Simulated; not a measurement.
Start of a relaxation of beta tin (1 0 0) on wurtzite ZnO (0 0 1) (film strained to the substrate, started from cuts of the bulks and a machine-learned relaxation; slabs Zn12O12 and Sn8, which can lie off the formulas), prepared with a machine-learned potential:

```
CELL_PARAMETERS angstrom
      5.68024     0.00000    -0.08782
      0.00000     3.27949     0.01771
     -0.41646     0.96452    28.41566
ATOMIC_POSITIONS crystal
  Zn 0.28756 0.01725 0.06661
  Zn 0.78758 0.51870 0.06713
  Zn 0.63032 0.98876 0.16035
  Zn 0.13168 0.48898 0.16061
  O  0.29379 0.99692 0.13730
  O  0.79480 0.49685 0.13775
  O  0.61677 0.02819 0.04435
  O  0.11594 0.52622 0.04429
  Zn 0.31249 0.95404 0.25403
  Zn 0.81225 0.45387 0.25348
  Zn 0.66389 0.91812 0.34658
  Zn 0.16244 0.41832 0.34698
  O  0.32585 0.92601 0.32495
  O  0.82688 0.42577 0.32440
  O  0.64149 0.96180 0.23084
  O  0.14291 0.46198 0.23108
  Zn 0.34866 0.88698 0.43976
  Zn 0.84338 0.38656 0.44042
  Zn 0.70349 0.85273 0.54142
  Zn 0.19656 0.35721 0.53009
  O  0.36522 0.86378 0.51126
  O  0.85773 0.36387 0.51140
  O  0.67668 0.89440 0.41751
  O  0.17517 0.39441 0.41840
  Sn 0.91033 0.76792 0.74342
  Sn 0.41216 0.27447 0.74442
  Sn 0.36126 0.30588 0.63676
  Sn 0.85638 0.81723 0.63040
  Sn 0.07979 0.57018 0.96306
  Sn 0.58215 0.08135 0.96343
  Sn 0.45987 0.20909 0.85505
  Sn 0.95788 0.72592 0.85407
```

All values below come from PBE (plane waves to 420 eV, PAW). Scalar-relativistic, without spin–orbit coupling; the runs are not spin-polarised. Its k-point mesh 6×10×1, Fermi–Dirac width 0.05 eV.

Held fixed: cell quantities a, b, gamma; free forces relaxed under 0.04 eV/Å.

**Question.** What does it relax into, and how much energy is released?

**Answer.** The energy falls by 0.382 eV, and the end has space group P1.

```
CELL_PARAMETERS angstrom
      5.67508     0.00141    -0.25765
      0.00058     3.27933     0.03663
     -1.26556     1.12844    28.40604
ATOMIC_POSITIONS crystal
  Zn 0.23200 0.04391 0.06733
  Zn 0.73195 0.54389 0.06732
  Zn 0.60915 0.00232 0.16098
  Zn 0.10912 0.50239 0.16098
  O  0.26524 0.01278 0.13750
  O  0.76521 0.51273 0.13749
  O  0.55453 0.05458 0.04351
  O  0.05452 0.55460 0.04356
  Zn 0.31828 0.96103 0.25462
  Zn 0.81827 0.46104 0.25461
  Zn 0.69408 0.92007 0.34817
  Zn 0.19409 0.42006 0.34818
  O  0.35043 0.93019 0.32525
  O  0.85043 0.43020 0.32525
  O  0.64112 0.97124 0.23142
  O  0.14112 0.47123 0.23142
  Zn 0.40369 0.87935 0.44169
  Zn 0.90369 0.37935 0.44168
  Zn 0.78019 0.83767 0.53649
  Zn 0.28021 0.33759 0.53652
  O  0.43614 0.84817 0.51271
  O  0.93616 0.34818 0.51271
  O  0.72675 0.88932 0.41900
  O  0.22676 0.38934 0.41899
  Sn 0.87871 0.74906 0.74036
  Sn 0.37879 0.25240 0.74034
  Sn 0.32557 0.29458 0.63376
  Sn 0.82567 0.79403 0.63379
  Sn 0.02200 0.58433 0.96366
  Sn 0.52206 0.08346 0.96361
  Sn 0.42868 0.18616 0.84935
  Sn 0.92872 0.68853 0.84935
```
